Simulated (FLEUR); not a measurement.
FLEUR run on PdIn (Pm-3m, 2 atoms in the cell): self-consistent single point.

Method: FLEUR with PBEsol, all-electron FLAPW (FLEUR), scalar-relativistic valence.

```xyz
2
Lattice="3.2815 0.0000 0.0000 0.0000 3.2815 0.0000 0.0000 0.0000 3.2815" Properties=species:S:1:pos:R:3 pbc="T T T"
In     1.6408     1.6408     1.6408
Pd     0.0000     0.0000     0.0000
```

Reference input (self-consistent single point, DFT, PBE, all-electron FLAPW (FLEUR), scalar-relativistic valence): Kmax = 4 1/bohr; GmaxXC = 16 1/bohr; xcFunctional = pbe; jspins = 1; l_soc = F; mode = hist; fermiSmearingEnergy = 0.00499791 Htr; mesh (inpgen div1-3) = 13 13 13; inpgen gamma flag = false; Gmax = 16 1/bohr; numbands = 0; maxIterBroyd = 15. This run's input differs from it in these lines:

```diff
@@ -14,2 +14,3 @@
 &comp jspins=1 /
+&exco xctyp='PBEs' /
 &kpt div1=13 div2=13 div3=13 /
@@ -26,3 +27,3 @@
       <coreElectrons ctail="T" frcor="F" kcrel="0" coretail_lmax="0"/>
-      <xcFunctional name="pbe" relativisticCorrections="F"/>
+      <xcFunctional name="PBEs" relativisticCorrections="F"/>
       <magnetism jspins="1"/>
```

Output (repeated stretches shortened):

```
 Iteration:     1   Distance:       7.18468216 me/bohr^3
 Iteration:     2   Distance:       6.34515776 me/bohr^3
 Iteration:     3   Distance:       3.04647533 me/bohr^3
 Iteration:     4   Distance:       1.78596012 me/bohr^3
 Iteration:     5   Distance:       0.66186168 me/bohr^3
   [... 6 lines left out ...]
 Iteration:    12   Distance:       0.00150037 me/bohr^3
 Iteration:    13   Distance:       0.00025008 me/bohr^3
 Iteration:    14   Distance:       0.00002461 me/bohr^3
 Iteration:    15   Distance:       0.00000945 me/bohr^3
 Run finished successfully
 Stop message:
   Structural relaxation: Done

[file out, last iteration]
             iter=     16
[...]
          total density-effective poten   -1.7989307898E+04
          total charge density-energy d   -2.9914949548E+02
 Updated energy parameters for spin:           1
[...]
 fermi energy and band-weighting factors:

[...]
FERMIE:
          first approx. to ef    (T=0)  :   0.393840 htr   (energy of the highest occ. eigenvalue)
          number of occ. states  (T=0)  :       1213
          first approx. to seigv (T=0)  :  -6.748452 htr
          sum of weights of occ. states :  14.521620
          sum of semicore charge        :   0.000000 e
FERHIS:  Fermi-Energy by histogram:
          bandgap                     :   0.001656 htr
   [... lines left out ...]
          charge neutrality (T=0)     :   0.043241    (zero if the highest occ. eigenvalue is "entirely" occupied)
     EF_NEWTON:  Adjust Fermi-Energy by Newton-Method.
 Direct bandgap for spin            1 :    1.7716466388525531E-002  Htr
 ---->    free energy=                    -10925.2972125532 htr
   [... lines left out ...]
      extrapolation for T->0
 ---->    total electron energy=          -10925.2963980388 htr
 ***** TOTAL FORCES ON ATOMS *****
 TOTAL FORCE FOR ATOM TYPE=  1  X=  3.101   Y=  3.101   Z=  3.101
                       FX_TOT= 0.000000 FY_TOT= 0.000000 FZ_TOT= 0.000000
 TOTAL FORCE FOR ATOM TYPE=  2  X=  0.000   Y=  0.000   Z=  0.000
                       FX_TOT= 0.000000 FY_TOT= 0.000000 FZ_TOT= 0.000000
 Structural relaxation: Done
```

The run converged in 15 iterations. FLEUR gives forces in its relaxation mode, with a further iteration, so its stop message speaks of a relaxation. 

The starting cell has typed, rounded lattice constants, without a prior relaxation at this level. Its lattice was rescaled by a random factor within 2.5 % of one. Spin polarisation is off. Values depend on the basis (sphere radii, cutoffs, local orbitals), which need not be converged. The log's line on a gap gives a spacing of levels on this mesh, which the program prints for metals too.

Cost on one core of a shared machine: roughly 70 s.
